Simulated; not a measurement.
The parent structure is KCl in the rock salt structure (space group Fm-3m, No. 225).

```
KCl
1.0
    0.00000     3.19072     3.19072
    3.19072     0.00000     3.19072
    3.19072     3.19072     0.00000
K Cl
1 1
Direct
  0.00000   0.00000   0.00000
  0.50000   0.50000   0.50000
```

Cartesian axes are those of the cell as printed.

Level of theory: PBE, no spin-orbit coupling.

Now apply this change: an isotropic linear strain of +1.50 %, atoms relaxed at fixed cell.

Task: Predict the stress tensor and what it implies for the stiffness.

Result: Stress of the strained cell less that of the base (GPa, compression positive):
```
  -0.65    0.00    0.00
   0.00   -0.65    0.00
   0.00    0.00   -0.65
```

Then B = −ΔP/(ΔV/V₀) with ΔV/V₀ = 0.0457 gives secant stiffness values (nonlinear terms included at this strain): B ≈ 14 GPa.

Whether these cells are dynamically stable was not tested.
